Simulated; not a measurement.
Consider a (11-20) superlattice of 6 layers of ZnSe and 2 of CdSe (both in the wurtzite type), in-plane lattice that of ZnSe; the cell holds Zn12Se16Cd4 (ZnSe held in this type, which need not be the stable form).

Method: PBE (plane waves to 420 eV, PAW). Scalar-relativistic, without spin–orbit coupling; PBE gaps are too small against experiment. Its k-point mesh 4×4×2, Fermi–Dirac width 0.01 eV.

Problem. Predict its period and gap.

Solution. 
* **period**: 16.87 Å
* **in-plane lattice vector**: 7.010 Å
* **strain of bulk CdSe held on this lattice, in plane and along the normal**: -7.65 and -7.10 %, then +9.16 %
* **PBE gap of the superlattice over the mesh and listed points off it**: 1.00 eV
